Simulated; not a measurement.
## WSe2: x(Mo) = 0.25, 12 atoms, Pmm2

The parent structure is WSe2 in the 2H-MoS2 type structure (space group P6_3/mmc, No. 194; a = 3.231 Å, c = 12.411 Å; layered, stacked along the Cartesian z axis).

The other end (x = 1) is MoSe₂ (space group P6_3/mmc, No. 194; layered, stacked along the Cartesian z axis): 18.57 Å³/atom, gap 0.54 eV.

Modification: a fraction x = 0.25 of the W sites is given to Mo, ordered in a cell of 12 atoms (starting symmetry Pmm2) and fully relaxed. In this cell the layers are stacked along the b axis (12.395 Å), so its Γ–Z and Z–U lines lie in the layer plane.

All numbers come from PBEsol-D3(BJ)/PAW, no spin-orbit coupling. k-mesh 10×3×6 (Γ-centred); smearing 0.05 eV (Fermi–Dirac), for the changed cell.

| quantity | base | changed | shift |
|---|---|---|---|
| volume per atom | 18.70 Å³ | 18.67 Å³ | -0.03 Å³ |
| density | 10.12 g/cm³ | 9.48 g/cm³ | -0.64 g/cm³ |
| shortest interatomic distance | 2.511 Å | 2.504 Å | -0.007 Å |
| band gap | 0.67 eV | 0.63 eV | -0.048 eV |
| gap character (in this cell's own zone, which can be folded) | – | indirect, Γ → Z–U (38 % along) | – |
| valence-band top at Γ (three highest levels, from the VBM; the changed cell is doubled in the layer plane, which folds an M point of the parent onto Γ, so the levels don't match one to one) | 0.00, -0.78, -1.48 eV | 0.00, -0.71, -0.95 eV | – |
| mixing energy | – | -1 meV/atom | – |
| deviation of the volume from the linear (Vegard-type) interpolation | – | 0.0 % | – |
| bowing parameter b of this ordering, from Eg = [1−x] Eg[0] + x Eg[1] − b x [1−x] | – | 0.1 eV | – |
| mean first-shell distances | – | W–Se 2.510 Å (end compound 2.511 Å), Mo–Se 2.505 Å (end compound 2.503 Å) | – |

These are small ordered cells, not random alloys; other orderings at the same x differ. Spin-orbit coupling, missing from the scalar runs, can matter with W. Stability against distortions was not tested. k-point labels follow each cell's own Brillouin zone.
